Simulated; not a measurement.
**CuI under a change: tensor shear ε_yz = −1.19 %**

Consider CuI in the wurtzite structure (space group P6_3mc, No. 186; a = 4.187 Å, c = 6.898 Å). Axes: x lies along a and z along c of the hexagonal cell.

One thing is altered: tensor shear ε_yz = −1.19 % (engineering shear γ = -0.0238); the atoms relax in the strained cell.

Method: PBEsol (plane waves to 420 eV, PAW, no spin-orbit coupling). Settings: 9×9×5 k-points, 0.05 eV Fermi–Dirac smearing.

The space group goes from P6_3mc (No. 186) to Cm (No. 8) and the shortest interatomic distance is nearly the same (2.569 Å against 2.570 Å). The energy grows by 0.6 meV/atom and the pressure (mean of the normal stresses, compression positive) is still 0.00 GPa. The band gap remains 1.22 eV and the gap character is still direct at Γ. The electron mass changes from 0.13 mₑ along c, 0.15 mₑ across (at Γ) to 0.13 mₑ along z, 0.15 mₑ across (at Γ) and the valence-band top at Γ (three highest levels, from the VBM) changes from 0.00, 0.00, -0.09 eV to 0.00, 0.00, -0.10 eV. The largest internal atomic displacement is 0.011 Å and the stress (xx, yy, zz, yz, xz, xy; compression positive) comes out as (0.01, -0.01, 0.00, 0.33, 0.00, 0.00) GPa.

With I present, leaving out spin-orbit coupling can change the band edges. Effective masses come from finite differences of ±0.01 Å⁻¹. No phonon test of stability was made. All final runs are without spin polarisation. This is not the structure that CuI has at room temperature and ambient pressure. k-point labels follow each cell's own Brillouin zone.

The program is an electronic-structure code.
